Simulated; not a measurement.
Band offsets of InP against GaP

Offsets in eV, InP less GaP, by the potential line-up in superlattices of n layers of GaP and m of InP; lattices are PBE's; HSE06 edges stand on the PBE line-up; where a layer carries a field, the mean of both interfaces. Materials are held in the type named, stable or not.

Levels used, each named beside its values: PBE (plane waves to 420 eV, PAW); HSE06 (plane waves to 420 eV, PAW). Geometries and values that name no level are of the first. Spin–orbit coupling is left out; PBE gaps are too small against experiment. HSE06 ran on meshes of its own (5×5×4, 5×5×3, 5×4×5, 6×6×2); its edges and gaps are taken over the mesh and over extra points off it, mostly where PBE has its edges.

```csv
type and plane,in-plane lattice,n/m,interfaces,ΔEv PBE,ΔEc PBE,ΔEv HSE06,ΔEc HSE06
(1) zinc blende (001),GaAs,6/6,plain,0.00,-0.42,-0.01,-0.43
(2) zinc blende (001),GaP -1 %,6/6,plain,+0.42,-0.71,+0.46,-0.57
(3) zinc blende (001),GaP -2 %,6/6,plain,+0.43,-0.64,+0.47,-0.49
(4) zinc blende (001),GaP -3 %,6/6,plain,+0.43,-0.57,+0.48,-0.42
(5) zinc blende (001),GaP +1 %,6/6,plain,+0.31,-0.64,+0.33,-0.64
(6) zinc blende (001),GaP +2 %,6/6,plain,+0.21,-0.57,+0.22,-0.57
(7) zinc blende (001),GaP,6/6,plain,+0.41,-0.73,+0.44,[?]
(8) zinc blende (001),InP,6/6,plain,-0.30,-0.21,-0.33,-0.23
(9) zinc blende (110),GaAs,7/7,plain,[?],[?],[?],-0.23
(10) zinc blende (111),GaAs,4/5,plain,+0.23,+0.03,+0.22,+0.05
(11) zinc blende (111),GaP,4/5,plain,[?],[?],[?],[?]
(12) zinc blende (111),InP,4/5,plain,+0.06,+0.28,+0.04,+0.35
```

Complete the blanks.


- (11) zinc blende (111), ΔEv PBE: +0.68
- (11) zinc blende (111), ΔEc PBE: -0.79
- (11) zinc blende (111), ΔEv HSE06: +0.72
- (11) zinc blende (111), ΔEc HSE06: -0.80
- (9) zinc blende (110), ΔEv PBE: +0.10
- (9) zinc blende (110), ΔEc PBE: -0.13
- (9) zinc blende (110), ΔEv HSE06: +0.11
- (7) zinc blende (001), ΔEc HSE06: -0.67
